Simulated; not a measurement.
Structure of molten In$_{9}$Ga$_{9}$Zn$_{9}$O$_{36}$H (periodic cell): The frame is taken from the liquid, at a set temperature of 2300 K (mean kinetic temperature of the stretch 2371 K), run with the CHGNet potential and a short-range wall. O atoms were pushed apart under 1.9 Å during the dynamics, to hinder bonds among them. The volume is set by the preparation, not predicted. It is a model cell: composition and starting density were chosen by hand, and all elements were melted together. Formal charges leave 1 electron over. Levels lie close to the Fermi energy in this frame, and no moments were tried. The stretch lasted under a few ps.

```yaml
crystal:
  lattice:
    - [9.28391, 0.00000, 0.00000]
    - [0.00000, 9.28391, 0.00000]
    - [0.00000, 0.00000, 9.28391]
  atoms:
    - { symbol: In, position: [0.92107, 0.03145, 0.30547] }
    - { symbol: In, position: [0.76743, 0.29546, 0.75233] }
    - { symbol: In, position: [0.46536, 0.72490, 0.83054] }
    - { symbol: In, position: [0.16680, 0.76776, 0.78091] }
    - { symbol: In, position: [0.83010, 0.69303, 0.84568] }
    - { symbol: In, position: [0.47417, 0.98910, 0.05628] }
    - { symbol: In, position: [0.15566, 0.78590, 0.16224] }
    - { symbol: In, position: [0.41543, 0.28705, 0.92993] }
    - { symbol: In, position: [0.32963, 0.63580, 0.47447] }
    - { symbol: Ga, position: [0.27107, 0.04103, 0.38278] }
    - { symbol: Ga, position: [0.53830, 0.91950, 0.36756] }
    - { symbol: Ga, position: [0.02480, 0.10828, 0.92108] }
    - { symbol: Ga, position: [0.65294, 0.60193, 0.54828] }
    - { symbol: Ga, position: [0.41836, 0.59380, 0.16728] }
    - { symbol: Ga, position: [0.95225, 0.43243, 0.00460] }
    - { symbol: Ga, position: [0.10168, 0.43147, 0.64794] }
    - { symbol: Ga, position: [0.19257, 0.26893, 0.15342] }
    - { symbol: Ga, position: [0.52124, 0.31873, 0.35642] }
    - { symbol: Zn, position: [0.97268, 0.79212, 0.50345] }
    - { symbol: Zn, position: [0.71419, 0.96156, 0.65268] }
    - { symbol: Zn, position: [0.00996, 0.57912, 0.26919] }
    - { symbol: Zn, position: [0.38902, 0.07978, 0.69431] }
    - { symbol: Zn, position: [0.75478, 0.95198, 0.00964] }
    - { symbol: Zn, position: [0.68548, 0.62336, 0.14586] }
    - { symbol: Zn, position: [0.71038, 0.24354, 0.14649] }
    - { symbol: Zn, position: [0.84059, 0.36297, 0.39855] }
    - { symbol: Zn, position: [0.01903, 0.17399, 0.65218] }
    - { symbol: O, position: [0.98783, 0.88193, 0.96108] }
    - { symbol: O, position: [0.91639, 0.35635, 0.60211] }
    - { symbol: O, position: [0.86719, 0.12469, 0.10231] }
    - { symbol: O, position: [0.54456, 0.20154, 0.74083] }
    - { symbol: O, position: [0.03076, 0.28452, 0.90159] }
    - { symbol: O, position: [0.00784, 0.55287, 0.78646] }
    - { symbol: O, position: [0.18558, 0.82892, 0.49096] }
    - { symbol: O, position: [0.88272, 0.62210, 0.10589] }
    - { symbol: O, position: [0.61491, 0.42018, 0.23193] }
    - { symbol: O, position: [0.02962, 0.36846, 0.22153] }
    - { symbol: O, position: [0.57893, 0.38009, 0.54675] }
    - { symbol: O, position: [0.30288, 0.57764, 0.68701] }
    - { symbol: O, position: [0.76338, 0.41894, 0.95592] }
    - { symbol: O, position: [0.34646, 0.92723, 0.20883] }
    - { symbol: O, position: [0.84338, 0.78843, 0.64266] }
    - { symbol: O, position: [0.62538, 0.59124, 0.72284] }
    - { symbol: O, position: [0.79817, 0.57441, 0.39326] }
    - { symbol: O, position: [0.11991, 0.12058, 0.32064] }
    - { symbol: O, position: [0.37260, 0.20612, 0.33249] }
    - { symbol: O, position: [0.26446, 0.63045, 0.27683] }
    - { symbol: O, position: [0.75835, 0.19500, 0.34194] }
    - { symbol: O, position: [0.42346, 0.99115, 0.49476] }
    - { symbol: O, position: [0.54227, 0.68042, 0.36263] }
    - { symbol: O, position: [0.30994, 0.44598, 0.04133] }
    - { symbol: O, position: [0.54193, 0.18291, 0.07230] }
    - { symbol: O, position: [0.95610, 0.83159, 0.28778] }
    - { symbol: O, position: [0.80498, 0.08576, 0.77113] }
    - { symbol: O, position: [0.52763, 0.70788, 0.06985] }
    - { symbol: O, position: [0.23976, 0.26001, 0.59018] }
    - { symbol: O, position: [0.29172, 0.72211, 0.95049] }
    - { symbol: O, position: [0.65254, 0.90382, 0.16894] }
    - { symbol: O, position: [0.24972, 0.13235, 0.03479] }
    - { symbol: O, position: [0.11029, 0.53612, 0.48131] }
    - { symbol: O, position: [0.49715, 0.94401, 0.81993] }
    - { symbol: O, position: [0.71202, 0.95687, 0.46149] }
    - { symbol: O, position: [0.13103, 0.02892, 0.75848] }
    - { symbol: H, position: [0.26842, 0.27974, 0.48382] }
```

Calculation: PBE, scalar-relativistic without spin-orbit coupling (plane waves to 420 eV, PAW). Sampling: the zone centre alone; Fermi-Dirac width 0.1 eV; no spin polarisation, though the count of electrons is odd. One k-point is coarse where levels lie close to the Fermi energy, as here: forces can move by some tenths of an eV/Å on a denser mesh.

What static pressure (without the ions' kinetic part) does the frame have on this sampling and cutoff?

8.04 GPa

Give the DFT forces beside those of the CHGNet potential, and the mean absolute difference of the components.


```
atom     Fx     Fy     Fz  Fx CHGNet  Fy CHGNet  Fz CHGNet
----  -----  -----  -----  ---------  ---------  ---------
In1   -3.05   3.22  -0.12      -3.01       3.09       0.43
In2   -3.74   1.97   1.29      -3.71       1.68       0.85
In3    2.26  -2.19  -0.81       1.65      -1.82      -0.98
In4   -2.64   0.49  -1.57      -2.30       0.51      -1.62
In5    0.63  -0.61   0.33       0.91      -0.54       0.18
In6   -1.17  -2.16  -2.17      -0.83      -1.89      -2.18
In7   -0.37   2.86  -1.77      -0.59       2.37      -1.48
In8    0.28   0.56  -1.67       0.51       0.41      -1.83
In9   -1.00   0.77   2.89      -0.90       0.70       2.60
Ga10   1.42  -2.86   0.81       1.21      -3.05       0.73
Ga11   3.57  -2.62  -2.49       3.31      -2.30      -1.87
Ga12   0.01  -7.61   2.10       0.10      -6.95       1.86
Ga13   1.89  -1.34  -7.82       1.81      -1.61      -7.38
Ga14  -1.14  -2.83  -0.59      -0.83      -2.36      -0.72
Ga15  -0.06   1.11   1.05       0.08       1.13       1.22
Ga16   1.37   2.35  -0.55       1.27       1.91      -0.50
Ga17  -0.11   1.22   2.55      -0.25       0.96       2.46
Ga18   0.94  -0.60   3.60       1.06      -0.34       3.44
Zn19   1.96  -0.84  -1.72       2.09      -0.74      -1.74
Zn20  -0.59  -0.37   0.67      -0.67      -0.38       0.13
Zn21  -0.81  -1.07   2.60      -0.55      -0.57       2.52
Zn22  -0.92  -0.17  -1.07      -0.88      -0.21      -1.19
Zn23   3.03   0.71  -0.82       2.84       0.90      -0.83
Zn24   2.21  -0.73   1.91       1.79      -0.86       1.99
Zn25   1.19   1.41  -0.53       1.17       1.52      -0.20
Zn26   0.21   2.00   0.39       0.04       1.78       0.35
Zn27   1.09  -1.73  -0.82       0.76      -1.21      -0.74
O28    0.09  -0.15  -0.04      -0.28       0.02      -0.02
O29    0.33  -1.75  -0.34       0.55      -1.89      -0.22
O30    1.59  -1.40  -2.30       1.87      -1.27      -2.77
O31   -0.64   1.92   1.68      -0.97       1.60       1.88
O32    0.76   4.72  -1.60       0.56       4.29      -1.33
O33    0.48   1.03   1.69       0.38       0.97       1.78
O34   -0.17   0.45   0.79      -0.27       0.63       0.76
O35    1.85  -0.75  -1.71       1.63      -0.73      -1.81
O36   -0.28   2.09  -2.30      -0.52       1.72      -2.33
O37   -0.02   0.85  -2.15      -0.07       0.82      -2.29
O38    0.25   1.04  -1.69       0.41       1.15      -1.83
O39    0.43   1.07   0.99       0.58       0.83       1.35
O40   -1.02  -0.77  -1.37      -0.96      -0.84      -1.24
O41   -1.82  -1.40   2.97      -1.71      -1.65       3.24
O42   -1.33  -0.54   1.69      -1.33      -0.71       2.14
O43   -0.39   1.15   6.03      -0.37       1.17       5.63
O44    0.44  -0.43   1.06       0.69      -0.35       1.29
O45   -2.59   1.36  -0.83      -1.81       1.52      -0.82
O46   -0.71   2.04  -1.18      -0.64       2.00      -1.24
O47   -1.27  -0.77  -2.90      -1.03      -0.65      -2.94
O48   -0.26  -0.54   0.84      -0.22      -0.05       0.90
O49   -1.24   0.43   2.74      -1.08       0.26       2.35
O50   -1.35   0.98   2.03      -1.52       1.17       1.69
O51    0.16  -0.62   1.37       0.03      -0.59       1.58
O52   -0.06   1.63  -0.51      -0.24       1.44      -0.76
O53    1.73  -3.45  -0.02       1.80      -3.46      -0.16
O54    2.36  -0.18   1.70       2.58      -0.05       2.11
O55    0.24   0.27  -3.06       0.02      -0.15      -2.53
O56   -0.78   0.52  -0.24      -0.73       0.73      -0.35
O57   -2.73   1.02   2.20      -2.48       0.78       2.06
O58   -0.27   0.65   1.89      -0.70       0.48       1.99
O59   -0.10  -0.41  -1.97      -0.03      -0.26      -1.80
O60   -0.22   0.27  -0.88      -0.18       0.34      -1.07
O61    0.19  -0.76   0.56       0.13      -0.72       0.45
O62   -0.14  -0.40  -1.83      -0.19      -0.38      -2.24
O63    0.40   0.07  -0.59       0.47       0.12      -0.46
H64   -0.40  -0.20   1.57      -0.45      -0.44       1.51
```
(forces in eV/Å)
Mean absolute difference 0.191 eV/Å against an r.m.s. DFT component of 1.78 eV/Å.
